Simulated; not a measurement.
A working input for CrF5 (Immm, 6 atoms in the cell) (DFT, PBEsol, plane waves, PAW files made with PBE):

Input:
```yaml
crystal:
  lattice:
    - [-1.52389100, 3.84261600, 4.14311200]
    - [1.52389100, -3.84261600, 4.14311200]
    - [1.52389100, 3.84261600, -4.14311200]
  atoms:
    - { symbol: Cr, position: [0.00000000, 0.00000000, 0.00000000], spin: 3.0 }
    - { symbol: F, position: [0.84032000, 0.50000000, 0.34032000] }
    - { symbol: F, position: [0.15968000, 0.50000000, 0.65968000] }
    - { symbol: F, position: [0.21506000, 0.21506000, 0.00000000] }
    - { symbol: F, position: [0.78494000, 0.78494000, 0.00000000] }
    - { symbol: F, position: [0.50000000, 0.00000000, 0.50000000] }
kpoints:
  mp_grid: { grid: [7, 7, 7], shift: [0.5, 0.5, 0.5] }
hamiltonian:
  xc: pbesol
  pseudopotentials: { paw: { folder: ./paw }, kind: paw }
magnetization:
  spin_polarized: true
scf:
  occupations: { method: cold, width: 0.2 eV }
output:
  forces: true
  eigenvalues: true
  stress: true
```

The run converged in 27 iterations: free energy E − TS (on the zero of these files) -7347.8603 eV; Fermi level (on the code's own zero) -0.62 eV; pressure -7.81 GPa; largest force (vector length) 1.747 eV/Å; size of the cell's spin moment 1.00 μB, a net value of opposed moments (the absolute spin density integrates to 2.91 μB). Each of these slips is then made, one at a time:

(1)
```diff
-    - { symbol: F, position: [0.84032000, 0.50000000, 0.34032000] }
-    - { symbol: F, position: [0.15968000, 0.50000000, 0.65968000] }
-    - { symbol: F, position: [0.21506000, 0.21506000, 0.00000000] }
-    - { symbol: F, position: [0.78494000, 0.78494000, 0.00000000] }
-    - { symbol: F, position: [0.50000000, 0.00000000, 0.50000000] }
+    - { symbol: F, position: [0.00000000, 2.61543800, 4.14311200] }
+    - { symbol: F, position: [1.52389100, 1.22717800, 0.00000000] }
+    - { symbol: F, position: [0.00000000, 0.00000000, 1.78203500] }
+    - { symbol: F, position: [0.00000000, 0.00000000, 6.50418900] }
+    - { symbol: F, position: [0.00000000, 3.84261600, 0.00000000] }
```

(2)
```diff
-    - { symbol: Cr, position: [0.00000000, 0.00000000, 0.00000000], spin: 3.0 }
+    - { symbol: Cr, position: [0.00000000, 0.00000000, 0.00000000] }
-magnetization:
-  spin_polarized: true
```

Question: What happens in each case?

Answer: 
(1) Fractional and Cartesian coordinates mixed up. The run converged in 32 iterations without an error; against the sound input the free energy goes up by 12.7 eV/atom, the pressure goes from -7.81 to 230.4 GPa, the largest force goes from 1.747 to 331.3 eV/Å and the size of the net moment hardly changes (0.17 to 0.18 μB/atom), though the moment on Cr falls from 1.51 to 0.29 μB.

(2) No spin polarisation for a cell with magnetic atoms. The run converged in 22 iterations without an error; against the sound input the free energy goes up by 154 meV/atom, the pressure goes from -7.81 to -9.73 GPa, the largest force goes from 1.747 to 2.425 eV/Å and the net moment of 0.17 μB/atom is absent without spin.

The starting cell is a hypothetical structure from a database of computed structures, not the known form of CrF5: its last F lies 3.84 Å from the nearest Cr and is bonded to none. It was not relaxed at this level beforehand. Its lattice was rescaled by a random factor within 2.5 % of one. The magnetic order is the one reached from the typed start; others were not searched systematically. In the base run, with a pressure of about -8 GPa the cell is away from its equilibrium volume at this level. In the base run, forces exceed 1 eV/Å. The program's pressure includes its estimate of the finite-basis (Pulay) stress.

Left out of this page: 1 run of the series stopped by limits of time or memory; 2 runs of the series outside the window shown, repeating another row's setting, or not comparable.
